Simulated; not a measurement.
Consider BaF$_{2}$ in the fluorite structure (space group Fm-3m, No. 225).

```yaml
crystal:
  lattice:
    - [0.00000, 3.12321, 3.12321]
    - [3.12321, 0.00000, 3.12321]
    - [3.12321, 3.12321, 0.00000]
  atoms:
    - { symbol: Ba, position: [0.00000, 0.00000, 0.00000] }
    - { symbol: F, position: [0.25000, 0.25000, 0.25000] }
    - { symbol: F, position: [0.75000, 0.75000, 0.75000] }
```

Cartesian axes are those of the cell as printed.

All numbers come from PBE (PAW; 420 eV plane waves; no spin-orbit coupling).

Base values:

The band gap is 6.73 eV. The smallest direct gap is 6.81 eV and the shortest interatomic distance is 2.705 Å.

It is then changed as follows: a free-standing slab of 3 layers (9 atoms, 3 a layer) is cut normal to [111], with 15 Å of vacuum and the in-plane cell held at bulk.

Problem. Predict the new band gap, gap character, smallest direct gap and shortest interatomic distance.

Solution. The band gap shrinks by 0.59 eV (6.73 eV → 6.14 eV); the gap character amounts to indirect, K–Γ (50 % along) → Γ; the smallest direct gap decreases by 0.647 eV, from 6.81 eV to 6.17 eV; the shortest interatomic distance shrinks by 0.040 Å, from 2.705 Å to 2.665 Å.

Whether these cells are dynamically stable was not tested. k-point labels follow each cell's own Brillouin zone.
